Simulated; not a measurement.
Consider a periodic stack without vacuum, tetragonal BaTiO3 (1 0 1) on cubic SrTiO3 (1 1 0) (film strained to the substrate, started from cuts of the bulks and a machine-learned relaxation; slabs Sr5Ti5O13 and Ba4Ti4O12, which can lie off the formulas): substrate slab Sr5Ti5O13, film Ba4Ti4O12, surface cells [[0, 1], [-1, 0]] and [[0, 1], [-1, 0]], film strained by -3.9 and -1.2 %, outermost planes OSrTi/OSrTi and O/BaOTi as cut, which need not be the usual terminations and can put a slab off its formula. Its start:

```xyz
43
Lattice="5.5675 0.0000 0.1387 0.0000 3.9368 -0.0469 -1.2059 0.3436 26.3336" Properties=species:S:1:pos:R:3 pbc="T T T"
Sr     1.7570     3.9237     1.6289
Ti     4.5274     1.9529     1.6538
O      4.5882     3.9250     1.2164
Sr     4.4169     3.9552     4.5480
Ti     1.6306     1.9859     4.3566
O      5.8977     1.9685     2.9122
O      3.0800     1.9679     2.8036
O      1.6419     3.9537     4.2567
Sr     1.5438     3.9885     7.1540
Ti     4.3273     2.0200     7.2485
O      3.0088     2.0025     5.7325
O      0.2027     2.0027     5.6892
O      4.3342     3.9889     7.1716
Sr     4.2596     4.0126    10.0266
Ti     1.4760     2.0507     9.9545
O      0.0933     2.0408     8.5277
O      2.8784     2.0399     8.5472
O      1.4782     4.0290     9.9010
Sr     1.4251     4.0252    12.5133
Ti     4.1934     2.0309    12.8715
O      2.8268     2.0863    11.3935
O      0.0991     2.0841    11.3655
O      4.1963     4.0858    12.6904
Ba     1.3088     0.2357    15.8928
Ti     4.1031     2.2147    15.7626
O      2.8060     2.1508    14.3441
O     -0.0885     2.1585    14.2954
O      4.0849     0.2050    16.0468
Ba     4.0302     0.2582    18.8281
Ti     1.2580     2.2269    18.6762
O     -0.0795     2.2032    17.3418
O      2.6293     2.2038    17.4067
O      1.2299     0.2561    18.9049
Ba     1.1480     0.2939    21.7029
Ti     3.9432     2.2616    21.7330
O      2.5866     2.2458    20.3947
O     -0.2448     2.2461    20.3490
O      3.8973     0.2961    21.9824
Ba    -1.8287     0.3261    24.6592
Ti     0.9594     2.2934    24.6349
O     -0.3516     2.2814    23.3496
O      2.3684     2.2811    23.4815
O      0.9122     0.3306    25.1933
```

The start was prepared with a machine-learned potential, and the result is one local minimum, with the in-plane cell held and forces under 0.04 eV/Å; the film can end far from its bulk form.

Level of theory: PBE (plane waves to 420 eV, PAW). Scalar-relativistic, without spin–orbit coupling; the runs are not spin-polarised; PBE gaps are too small against experiment. Its k-point mesh 4×6×1, Fermi–Dirac width 0.05 eV.

Question: Predict the relaxed interface.

Answer: 
* **interface area**: 21.9 Å²
* **period**: 25.95 Å
* **heights between the nearest atoms of the two slabs at the two interfaces**: 1.53 and 2.42 Å
* **O–Sr contacts across the interfaces within 1.22 times the sum of covalent radii**: 5, mean 2.97 Å
* **Ba–Ti contacts across the interfaces within 1.22 times the sum of covalent radii**: 4, mean 4.12 Å
* **Ba–Sr contacts across the interfaces within 1.22 times the sum of covalent radii**: 3, mean 3.88 Å
* **Sr–Ti contacts across the interfaces within 1.22 times the sum of covalent radii**: 2, mean 3.72 Å
* **two interfaces**: unlike, so that offsets are their mean
